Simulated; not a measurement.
Convergence series on La₂W₂O₉ (P-1, 26 atoms in the cell)

```
La2W2O9
1.0
    6.91249     0.00000     0.00000
    0.58477     7.09000     0.00000
    0.79316     2.35541     6.70653
La W O
4 4 18
Direct
  0.15680   0.15200   0.25900
  0.84320   0.84800   0.74100
  0.62580   0.41630   0.27030
  0.37420   0.58370   0.72970
  0.84450   0.35210   0.79630
  0.15550   0.64790   0.20370
  0.27980   0.06350   0.72840
  0.72020   0.93650   0.27160
  0.72500   0.81000   0.09350
  0.27500   0.19000   0.90650
  0.18830   0.90700   0.58430
  0.81170   0.09300   0.41570
  0.02040   0.53700   0.70820
  0.97960   0.46300   0.29180
  0.14150   0.80870   0.94740
  0.85850   0.19130   0.05260
  0.68300   0.52620   0.90310
  0.31700   0.47380   0.09690
  0.65610   0.74480   0.49340
  0.34390   0.25520   0.50660
  0.49190   0.90580   0.77630
  0.50810   0.09420   0.22370
  0.01130   0.84360   0.28050
  0.98870   0.15640   0.71950
  0.34260   0.64900   0.35190
  0.65740   0.35100   0.64810
```

Computed with r2SCAN, default PAW files made with PBE (plane waves).

The starting cell comes from a database of published, mostly measured structures (it also holds non-ambient and calculated ones), without a prior relaxation at this level. Its lattice was rescaled by a random factor within 2.5 % of one. Spin-orbit coupling is off. In the base run, with a pressure of about 15 GPa the cell is away from its equilibrium volume at this level. In the base run, forces exceed 1 eV/Å. The program's pressure includes its estimate of the finite-basis (Pulay) stress. The shifted mesh does not hold Γ, so a gap read on it misses any band edge there.

Held fixed: kpoints.mp_grid.grid = 2 2 2; kpoints.mp_grid.shift = 0.5 0.5 0.5; hamiltonian.xc = r2scan; hamiltonian.pseudopotentials = {kind: paw} (the program's default PAW files); scf.occupations.method = methfessel_paxton; scf.occupations.width = 0.1 eV.

ΔF is the free energy per atom less that of the last row (1000 eV).

The first pressure column holds the program's estimate of the finite-basis (Pulay) stress, which hides part of the cutoff error; the other is without it.

```json
[
 {"basis.ecutwfc": "200 eV", "ΔF (meV/atom)": "5233.8", "pressure (GPa)": "25.67", "largest force (eV/Å)": "3.551", "gap on the mesh (eV)": "3.795", "pressure at a fixed set of plane waves (GPa)": "-204.15", "plane waves": "2103", "iterations": "10"},
 {"basis.ecutwfc": "250 eV", "ΔF (meV/atom)": "1311.3", "pressure (GPa)": "17.08", "largest force (eV/Å)": "2.214", "gap on the mesh (eV)": "3.981", "pressure at a fixed set of plane waves (GPa)": "-62.37", "plane waves": "2933", "iterations": "9"},
 {"basis.ecutwfc": "300 eV", "ΔF (meV/atom)": "297.2", "pressure (GPa)": "14.75", "largest force (eV/Å)": "1.757", "gap on the mesh (eV)": "3.957", "pressure at a fixed set of plane waves (GPa)": "-8.64", "plane waves": "3871", "iterations": "9"},
 {"basis.ecutwfc": "350 eV", "ΔF (meV/atom)": "?", "pressure (GPa)": "14.71", "largest force (eV/Å)": "1.751", "gap on the mesh (eV)": "3.951", "pressure at a fixed set of plane waves (GPa)": "8.93", "plane waves": "4895", "iterations": "9"},
 {"basis.ecutwfc": "400 eV", "ΔF (meV/atom)": "12.8", "pressure (GPa)": "14.80", "largest force (eV/Å)": "1.752", "gap on the mesh (eV)": "3.952", "pressure at a fixed set of plane waves (GPa)": "13.74", "plane waves": "5977", "iterations": "9"},
 {"basis.ecutwfc": "450 eV", "ΔF (meV/atom)": "6.3", "pressure (GPa)": "14.81", "largest force (eV/Å)": "1.752", "gap on the mesh (eV)": "3.952", "pressure at a fixed set of plane waves (GPa)": "14.67", "plane waves": "7115", "iterations": "9"},
 {"basis.ecutwfc": "500 eV", "ΔF (meV/atom)": "?", "pressure (GPa)": "14.79", "largest force (eV/Å)": "1.749", "gap on the mesh (eV)": "3.952", "pressure at a fixed set of plane waves (GPa)": "14.69", "plane waves": "8313", "iterations": "9"},
 {"basis.ecutwfc": "575 eV", "ΔF (meV/atom)": "2.9", "pressure (GPa)": "14.76", "largest force (eV/Å)": "1.745", "gap on the mesh (eV)": "3.952", "pressure at a fixed set of plane waves (GPa)": "14.63", "plane waves": "10275", "iterations": "9"},
 {"basis.ecutwfc": "650 eV", "ΔF (meV/atom)": "1.46", "pressure (GPa)": "14.75", "largest force (eV/Å)": "1.744", "gap on the mesh (eV)": "3.952", "pressure at a fixed set of plane waves (GPa)": "14.68", "plane waves": "12393", "iterations": "9"},
 {"basis.ecutwfc": "750 eV", "ΔF (meV/atom)": "0.83", "pressure (GPa)": "14.75", "largest force (eV/Å)": "1.744", "gap on the mesh (eV)": "3.952", "pressure at a fixed set of plane waves (GPa)": "14.72", "plane waves": "15313", "iterations": "9"},
 {"basis.ecutwfc": "875 eV", "ΔF (meV/atom)": "0.37", "pressure (GPa)": "14.75", "largest force (eV/Å)": "1.744", "gap on the mesh (eV)": "3.952", "pressure at a fixed set of plane waves (GPa)": "14.72", "plane waves": "19313", "iterations": "9"},
 {"basis.ecutwfc": "1000 eV", "ΔF (meV/atom)": "0.00", "pressure (GPa)": "14.74", "largest force (eV/Å)": "1.743", "gap on the mesh (eV)": "3.952", "pressure at a fixed set of plane waves (GPa)": "14.73", "plane waves": "23593", "iterations": "9"}
]
```

Problem. Complete the blanks.

Solution. 
- 350 eV, ΔF (meV/atom): 58.9
- 500 eV, ΔF (meV/atom): 5.0

Keys are those of the program.
